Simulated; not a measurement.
F on the 1x1 (0001) surface of hexagonal WC (cut with top plane W), one in a 1x1 cell, energies for each (7.4 Å²). Energies are against ½ F2(g), without zero-point or thermal terms; each row is named by its start.

Host crystal: hexagonal WC, a metal or without a clear band gap (PBE).

All values below come from PBE (plane waves to 420 eV, PAW).

Slab: 7 atoms (4 W, 3 C) without the F, 8.4 Å thick at the start under the adsorbate (thin: gaps and levels are the slab's own); k 12x12x1, smearing 0.1 eV, dipole-corrected; 3 atoms held, the rest relaxed; each run with such symmetry as its start has; no spin, no spin-orbit, no U, no dispersion correction.

A negative adsorption energy means that the adsorbate is more stable on the surface than in its reference. Heights count from the host atoms within 0.3 Å of the top one.

```csv
starting site,E_ads (eV),height (Å),nearest host atom (Å),bonded to,Δ work function (eV),lateral drift (Å)
top W,-3.49,1.87,W 1.87,W,2.67,0.0
over C at depth 1.4 Å,-3.39,1.53,W 2.28,3 W,-0.28,0.0
hollow W-W-W,-3.50,1.53,W 2.28,3 W,0.54,0.0
bridge W-W (span 2.9 Å),-3.46,1.57,W 2.16,2 W,0.55,0.3
```
